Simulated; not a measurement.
Start of a relaxation of Zn(O,S) alloy cell Zn2OS (wurtzite start), prepared with a machine-learned potential:

```
CELL_PARAMETERS angstrom
      7.13441     0.00000     0.00000
     -3.56720     6.18743     0.00000
      0.00000     0.00000    11.61312
ATOMIC_POSITIONS crystal
  Zn 0.18326 0.36652 0.01562
  Zn 0.18326 0.36652 0.51562
  Zn 0.15001 0.80001 0.98427
  Zn 0.15001 0.80001 0.48427
  Zn 0.68326 0.36652 0.01562
  Zn 0.68326 0.36652 0.51562
  Zn 0.65001 0.80001 0.98427
  Zn 0.65001 0.80001 0.48427
  Zn 0.34999 0.19998 0.23427
  Zn 0.34999 0.19998 0.73427
  Zn 0.31674 0.63348 0.26562
  Zn 0.31674 0.63348 0.76562
  Zn 0.84999 0.19998 0.23427
  Zn 0.84999 0.19998 0.73427
  Zn 0.81674 0.63348 0.26562
  Zn 0.81674 0.63348 0.76562
  O  0.17066 0.34132 0.18938
  O  0.17066 0.34132 0.68938
  S  0.16433 0.82866 0.18674
  S  0.16433 0.82866 0.68674
  O  0.67066 0.34132 0.18938
  O  0.67066 0.34132 0.68938
  S  0.66433 0.82866 0.18674
  S  0.66433 0.82866 0.68674
  S  0.33567 0.17134 0.43674
  S  0.33567 0.17134 0.93674
  O  0.32934 0.65868 0.43938
  O  0.32934 0.65868 0.93938
  S  0.83567 0.17134 0.43674
  S  0.83567 0.17134 0.93674
  O  0.82934 0.65868 0.43938
  O  0.82934 0.65868 0.93938
```

The numbers are results of PBE (plane waves to 420 eV, PAW), not measurements. Spin–orbit coupling is left out. Its k-point mesh 4×4×2, Fermi–Dirac width 0.01 eV.

Held fixed: nothing of the cell; free forces relaxed under 0.03 eV/Å.

Task: What does it relax into, and how much energy is released?

Result: The energy falls by 0.078 eV, and the end has space group Pmc2_1, which the start had and the run cannot lower.

```
CELL_PARAMETERS angstrom
      7.15006     0.00000     0.00000
     -3.57503     6.12186     0.00000
      0.00000     0.00000    11.59531
ATOMIC_POSITIONS crystal
  Zn 0.18266 0.36531 0.01602
  Zn 0.18266 0.36531 0.51602
  Zn 0.15227 0.80453 0.98454
  Zn 0.15227 0.80453 0.48454
  Zn 0.68266 0.36531 0.01602
  Zn 0.68266 0.36531 0.51602
  Zn 0.65227 0.80453 0.98454
  Zn 0.65227 0.80453 0.48454
  Zn 0.34773 0.19547 0.23454
  Zn 0.34773 0.19547 0.73454
  Zn 0.31734 0.63469 0.26602
  Zn 0.31734 0.63469 0.76602
  Zn 0.84773 0.19547 0.23454
  Zn 0.84773 0.19547 0.73454
  Zn 0.81734 0.63469 0.26602
  Zn 0.81734 0.63469 0.76602
  O  0.16972 0.33943 0.18869
  O  0.16972 0.33943 0.68869
  S  0.16106 0.82212 0.18675
  S  0.16106 0.82212 0.68675
  O  0.66972 0.33943 0.18869
  O  0.66972 0.33943 0.68869
  S  0.66106 0.82212 0.18675
  S  0.66106 0.82212 0.68675
  S  0.33894 0.17788 0.43675
  S  0.33894 0.17788 0.93675
  O  0.33028 0.66057 0.43869
  O  0.33028 0.66057 0.93869
  S  0.83894 0.17788 0.43675
  S  0.83894 0.17788 0.93675
  O  0.83028 0.66057 0.43869
  O  0.83028 0.66057 0.93869
```
